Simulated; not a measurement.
Take BP in the zinc blende structure (space group F-43m, No. 216; a = 4.537 Å) as the base.

Level of theory: r2SCAN (PAW; 500 eV plane waves; no SOC).

One change was made to it. Results:

```tsv
quantity	base	after
smallest direct gap	3.60 eV	3.68 eV
volume per atom	11.67 Å³	11.12 Å³
gap character	indirect, Γ → Γ–X (83 % along)	indirect, Γ → Γ–X (84 % along)
hole mass (degenerate bands, along [100])	0.24, 0.24, 0.32 mₑ	0.24, 0.24, 0.34 mₑ
```

Problem. Name the change that was made.
A) P = 18 GPa
B) P = 1.8 GPa
C) P = 9 GPa
D) P = 60 GPa

Solution. C, P = 9 GPa. For comparison, the gap character in the other runs: P = 18 GPa gives indirect, Γ → Γ–X (84 % along); P = 60 GPa gives indirect, Γ → X; P = 1.8 GPa gives indirect, Γ → Γ–X (83 % along).

Effective masses come from finite differences of ±0.01 Å⁻¹. Each relaxation kept the symmetry of its starting cell; stability was not tested. The conduction-band minimum is located only to the nearest point of a coarse k-path, so 83 % and 84 % along Γ–X can't be told apart.
